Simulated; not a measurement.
## Lattice thermal conductivity of CsCdF₃ in the cubic perovskite structure

Method: a three-phonon Boltzmann calculation with natural isotopes; PBEsol functional, plane-wave PAW; third-order constants from a 40-atom supercell out to 4.2 Å, harmonic mesh 4×4×4, k mesh 8×8×8, scattering mesh 11×11×11. The cell is a database entry relaxed within its symmetry; it need not be the phase found at ambient conditions. Unless called populations, κ holds the coherence term between modes besides the Boltzmann populations.

| T (K) | κ (W/m/K) | κ, relaxation time | coherences (mean) |
|---|---|---|---|
| 100 | 4.7 | 4.8 | 0.16 |
| 150 | 3.3 | 3.3 | 0.20 |
| 200 | 2.5 | 2.5 | 0.22 |
| 250 | 2.1 | 2.1 | 0.24 |
| 300 | 1.8 | 1.8 | 0.25 |
| 400 | 1.4 | 1.4 | 0.27 |
| 500 | 1.2 | 1.2 | 0.28 |
| 600 | 1.1 | 1.1 | 0.28 |
| 800 | 0.87 | 0.87 | 0.29 |

```yaml
highest_phonon_frequency: 13.8 THz
exponent n of κ ∝ T⁻ⁿ above 300 K: 0.74
```

Four-phonon, boundary and defect scattering are left out; adding them would lower the computed value.

Whether this phase is the stable one at each condition was not tested.

The PAW data sets were generated under PBE and serve the other functionals too.
